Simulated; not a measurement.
A structure of (In,Ga)2O3 alloy cell Ga7InO12 (bixbyite start) off equilibrium:

```xyz
40
Lattice="-4.7582 4.7561 4.7607 4.7545 -4.7566 4.7574 4.7614 4.7598 -4.7611" Properties=species:S:1:pos:R:3 pbc="T T T"
Ga    -2.3760     2.3621     2.3670
Ga     2.3595     2.3899     2.3121
Ga     2.4170    -2.4094     2.3877
Ga     2.3583     2.4095    -2.3141
Ga    -0.0207     2.3986     4.4244
Ga     0.3570     4.7483     2.4289
Ga     4.4080     4.7906    -2.3864
In     2.3490     0.2894     4.7384
Ga    -2.3478     4.4702     4.7332
In     0.0119     7.1486     0.3251
Ga     0.2770    -0.0028     7.1399
Ga     2.4027     4.4308     0.0065
Ga     4.4784    -0.0393     2.3171
Ga     7.1163     0.3325     0.0066
Ga     4.7424     2.3530     0.3046
Ga     4.7721    -2.4046     4.4520
O      3.2275     5.8677    -1.0535
O      1.0410     3.2660     1.1028
O     -1.0630     1.5076     1.1063
O      5.8157     1.4970    -1.1034
O      3.7300     3.2832    -1.0984
O      1.0140     1.1590     3.2016
O     -1.0729     3.6938     3.2586
O      3.1874     3.7117     5.8942
O      0.9486     1.5068     5.9289
O      3.6225     3.7086     1.4821
O      5.8921     3.3614     3.5885
O     -1.0515     3.2881     5.8370
O      3.7212     1.4523     3.4771
O      5.8763     1.0061     1.4729
O      3.6418     5.7453     3.3027
O      5.8914    -1.0236     3.2927
O      1.5213     3.6533     3.7166
O      1.4066    -1.2226     5.8304
O      1.1696    -0.9651     1.5475
O     -1.1214     5.8067     1.6211
O      3.2900     1.1262     0.9740
O      3.3519    -1.2212     3.6462
O      1.4748     1.1467    -1.0287
O      1.5776     5.8060     1.1427
```

These are PBE (plane waves to 420 eV, PAW) values and carry that method's errors. No spin–orbit coupling. Its k-point mesh 3×3×3, Fermi–Dirac width 0.01 eV.

What forces act on the atoms (eV/Å, in the order given), and what is the pressure?


| atom | Fx | Fy | Fz |
|---|---|---|---|
| Ga1 | 0.028 | -0.053 | 0.002 |
| Ga2 | 0.024 | -0.014 | 0.026 |
| Ga3 | 0.000 | 0.003 | -0.013 |
| Ga4 | -0.008 | -0.085 | -0.059 |
| Ga5 | -0.001 | 0.013 | -0.112 |
| Ga6 | 0.111 | -0.009 | 0.003 |
| Ga7 | -0.109 | -0.009 | 0.022 |
| In8 | -0.037 | 0.108 | -0.046 |
| Ga9 | -0.016 | -0.031 | 0.042 |
| In10 | 0.043 | 0.071 | 0.141 |
| Ga11 | 0.042 | 0.034 | -0.029 |
| Ga12 | -0.005 | -0.125 | 0.005 |
| Ga13 | -0.064 | -0.013 | 0.021 |
| Ga14 | 0.003 | 0.095 | -0.002 |
| Ga15 | -0.015 | -0.034 | 0.092 |
| Ga16 | 0.022 | -0.016 | -0.102 |
| O17 | -0.007 | 0.021 | 0.028 |
| O18 | -0.020 | 0.076 | -0.107 |
| O19 | -0.022 | -0.001 | -0.072 |
| O20 | 0.020 | 0.019 | 0.074 |
| O21 | 0.015 | 0.068 | 0.089 |
| O22 | 0.023 | -0.028 | 0.020 |
| O23 | 0.018 | -0.022 | -0.002 |
| O24 | 0.047 | -0.045 | -0.022 |
| O25 | 0.069 | -0.023 | -0.077 |
| O26 | 0.136 | -0.021 | 0.022 |
| O27 | -0.044 | -0.117 | 0.127 |
| O28 | -0.049 | -0.046 | -0.050 |
| O29 | -0.004 | 0.001 | 0.181 |
| O30 | -0.121 | 0.038 | 0.016 |
| O31 | 0.142 | -0.005 | 0.003 |
| O32 | -0.138 | 0.002 | 0.014 |
| O33 | -0.010 | 0.002 | 0.022 |
| O34 | 0.029 | 0.156 | -0.037 |
| O35 | -0.025 | 0.001 | -0.038 |
| O36 | 0.052 | 0.039 | -0.127 |
| O37 | -0.047 | -0.086 | 0.012 |
| O38 | -0.044 | 0.105 | 0.035 |
| O39 | 0.014 | -0.072 | -0.029 |
| O40 | -0.051 | 0.003 | -0.074 |

Pressure: -0.31 GPa.
